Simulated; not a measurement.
Start from TaN in the rock salt structure (space group Fm-3m, No. 225; a = 4.417 Å). Axes: x, y, z lie along the cube axes.

Computed with PBE, spin-orbit coupling left out.

Before the change:

| Item | Value |
|---|---|
| Shortest interatomic distance | 2.209 Å |

Perturbation: a free-standing slab of 3 layers (6 atoms, 2 a layer) is cut normal to the z axis, with 15 Å of vacuum and the in-plane cell held at bulk.

Q: How does this affect the excess energy per area of both faces?

A: The excess energy per area of both faces (slab less bulk energy over the cell's area: twice a surface energy) amounts to 2.6 J/m² (uncertain by up to 0.10 J/m²).

Q: Predict the new shortest interatomic distance.

A: The shortest interatomic distance falls by 0.110 Å to 2.099 Å.

Q: What does the calculation give for the change of the spacing d12 from its bulk value of 2.209 Å after the change?

A: The change of the spacing d12 from its bulk value of 2.209 Å amounts to +0.9 %.

The excess energy carries the mismatch between the slab's and the bulk's meshes. Whether these cells are dynamically stable was not tested. The final runs are not spin-polarised. This is not the structure that TaN has at room temperature and ambient pressure.
